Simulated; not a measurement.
Ir: point defects

Base system: an 8-atom supercell of Ir in the fcc (Cu type) structure (space group Fm-3m, No. 225; a = 3.871 Å) at its relaxed geometry.

One neutral defect a cell, atoms relaxed at fixed cell.

All numbers come from PBE, spin-orbit coupling left out.

| change | largest displacement of a host atom from its site in the perfect cell | pressure |
|---|---|---|
| perfect supercell | – | 0.2 GPa |
| H interstitial (started 1.64 Å from the nearest host atom), symmetric start | 0.03 Å | 8.3 GPa |
| Ir vacancy, symmetric start | 0.00 Å | -12.6 GPa |
| Os on a Ir site, symmetric start | 0.00 Å | -0.7 GPa |

The cell is small, so the values are those of an ordered compound at a high defect concentration; dilute-limit values will differ. The defect started on the symmetric site and kept its symmetry, so it may sit on a saddle. The final runs are not spin-polarised. An odd electron count without spin: Ir8H and Ir7Os.
